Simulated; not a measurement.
N on the C site + N on the C site in diamond: one set of geometries, relaxed with PBE, evaluated (PAW, plane waves to 420 eV, 500 eV under r2SCAN) with PBE, r2SCAN.

Details: 64-site cell; 2×2×2 shifted k-points; start: the C site; C 1.55 Å away; charged states image-corrected; energies good to tenths of an eV; relaxed from one start, so a lower configuration may exist; flagged in the runs: a doubtful potential alignment.

| quantity | PBE | r2SCAN |
|---|---|---|
| host gap (eV) | 4.13 | … |
| ε(+1/0) above the VBM (eV) | 0.86 | … |
| largest moment on one atom at charge +1 (μB) | 0.28 | … |
| neutral formation energy against graphite, N2 molecule in a box (eV) | 3.99 | … |

Task: Given the lower rungs, what does r2SCAN give?

Result: 
- host gap (eV), r2SCAN: 4.34
- ε(+1/0) above the VBM (eV), r2SCAN: 0.94
- largest moment on one atom at charge +1 (μB), r2SCAN: 0.30
- neutral formation energy against graphite, N2 molecule in a box (eV), r2SCAN: 3.95

The program is a code for electronic structure.
